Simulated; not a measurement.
**Smallest direct gap on the k points sampled of Nb₂O₅ (C2/m, No. 12, 7 atoms in the cell; start mp-1595) at several levels of theory**

No measured value is used here.

```json
[
 {"level (code)": "PBEsol+SOC", "value (eV)": "___", "cell (Å³/atom)": "13.90"},
 {"level (code)": "r²SCAN", "value (eV)": "3.36", "cell (Å³/atom)": "14.03"},
 {"level (code)": "r²SCAN+SOC", "value (eV)": "3.33", "cell (Å³/atom)": "13.90"}
]
```

Q: What belongs in the gaps?

A: 
- PBEsol+SOC, value (eV): 2.90

At these levels the smallest gap is indirect and lower: PBEsol+SOC 2.17, r²SCAN 2.74, r²SCAN+SOC 2.64 eV. Computed values are for a static lattice. Spin–orbit coupling is included only where a level's name says +SOC; with heavier elements it mostly lowers gaps and can invert bands.  Values are at the PBEsol cell; r²SCAN at the level's own relaxed cell. Cutoffs differ between the levels. The program's density-functional and Hartree–Fock values are scalar-relativistic unless marked +SOC, with PAW data made under PBE.

A start named mp-… is a Materials Project structure, which need not be a measured phase.
